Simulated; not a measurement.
Take BaTiO3 (space group R3m, No. 160; a = 5.6353 Å, c = 6.9259 Å (hexagonal axes)) as the base.

It is then changed as follows: a hydrostatic pressure of 0.7 GPa.

Levels (PAW, earlier PAW set): PBEsol (420 eV, without spin-orbit coupling); PBEsol+SOC (420 eV, noncollinear with spin-orbit coupling).

The geometry is relaxed with PBEsol.

- PBEsol gap character: indirect, T → Γ
- PBEsol lowest conduction level above the VBM at special points: Γ 2.28 eV; L 2.44 eV; S₀ 3.90 eV; S₂ 3.90 eV

Question: How does going to PBEsol+SOC change the gap character and the lowest conduction level above the VBM at special points, and what is the electron mass with PBEsol+SOC?

Answer: The gap stays indirect, with its character essentially unchanged (the highest valence level is now found at H₀ → Γ instead of T → Γ, but H₀ and T nearly coincide in this almost cubic cell); the lowest conduction level above the VBM at special points changes from Γ 2.28 eV; L 2.44 eV; S₀ 3.90 eV; S₂ 3.90 eV to Γ 2.27 eV; L 2.44 eV; S₀ 3.89 eV; S₂ 3.89 eV; the electron mass with PBEsol+SOC is 0.76 mₑ along c, 1.1 mₑ across (at Γ).

Single points use the geometry relaxed with PBEsol. The spin-orbit shifts are approximate. Load acts through the strain it causes; cell and atoms are relaxed under it. Masses are band curvatures over ±0.01 Å⁻¹ around the edge. Stability against distortions was not tested. The runs without spin-orbit coupling are not spin-polarised. This is not the structure that BaTiO3 has at room temperature and ambient pressure.
